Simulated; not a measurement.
Consider Ru vacancy in AlRu (Pm-3m), neutral cell. The step: one Ru atom jumps into the vacancy from a nearby Ru site; the atom moves 3.03 Å along (0.00, 0.00, 1.01) of the unit cell; the moving atom starts with neighbours 4 Al at 2.59, 4 Al at 2.60; 5 Ru at 2.99 Å and ends with 4 Al at 2.59, 4 Al at 2.60; 5 Ru at 2.99 Å. DFT values are from the program (plane-wave PAW, 420 eV unless said) in a cell of 54 host sites, spin-restricted, static, with no finite-size correction. Forms of the defect that were not tried may lie lower. For the PBE band: the saddle point's order was not checked, and it lies on a symmetry element of the cell, where a band can be held.

| Level | Forward barrier (eV) | Cost of the band or of the saddle's single point |
|---|---|---|
| CHGNet universal potential (has no charge state), its own band | 1.59 | - |
| PBE, a 2×2×2 k-point mesh shifted by half a step, band relaxed | 1.88 | around 40 core-minutes (rough) |
| PBE, a 3×3×3 k-point mesh shifted by half a step, same geometries | 1.79 | about 6 core-minutes (a rough figure) |
| r2SCAN at 500 eV, a 2×2×2 k-point mesh shifted by half a step, same geometries | 1.81 | very roughly 5 core-minutes |

The program is a code for electronic structure.
